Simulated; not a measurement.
The parent structure is InN in the wurtzite structure (space group P6_3mc, No. 186; a = 3.547 Å, c = 5.723 Å).

The other end (x = 1) is GaN in the wurtzite structure (space group P6_3mc, No. 186): 11.37 Å³/atom, gap 2.35 eV.

All numbers come from an electronic-structure code, r2SCAN, PAW, cutoff 500 eV, no spin-orbit coupling.

Now apply this change: a fraction x = 0.667 of the In sites is given to Ga, ordered in a cell of 12 atoms (starting symmetry Cc) and fully relaxed.

Tabulated Pauling electronegativity and covalent radius: In 1.78, 1.42 Å; Ga 1.81, 1.22 Å.

Starting cell:

```xyz
12
Lattice="-4.9797 -2.8750 0.0000 -4.9797 2.8750 0.0000 -3.3198 0.0000 -5.3552" Properties=species:S:1:pos:R:3 pbc="T T T"
Ga    -6.6396    -1.9167    -5.3431
In    -8.2995     0.9583    -5.3431
Ga    -4.9797     0.9583    -5.3431
Ga    -8.2995    -0.9583    -2.6655
In    -4.9797    -0.9583    -2.6655
Ga    -6.6396     1.9167    -2.6655
N     -6.6396    -1.9167    -2.0192
N     -8.2995     0.9583    -2.0192
N     -4.9797     0.9583    -2.0192
N     -8.2995    -0.9583    -4.6968
N     -4.9797    -0.9583    -4.6968
N     -6.6396     1.9167    -4.6968
```

Question: Estimate the effect on the mixing energy and mean first-shell distances.

Answer: The mixing energy amounts to +0.03 eV/atom (to 0.01 eV only: unlike meshes or grids); the mean first-shell distances is In–N 2.145 Å (end compound: three bonds of 2.161 Å and one of 2.171 Å), Ga–N 1.960 Å (end compound: three bonds of 1.946 Å and one of 1.953 Å).

These are small ordered cells, not random alloys; other orderings at the same x differ. No phonon test of stability was made. A zero or small gap of InN can be the functional's error rather than a property of the material.
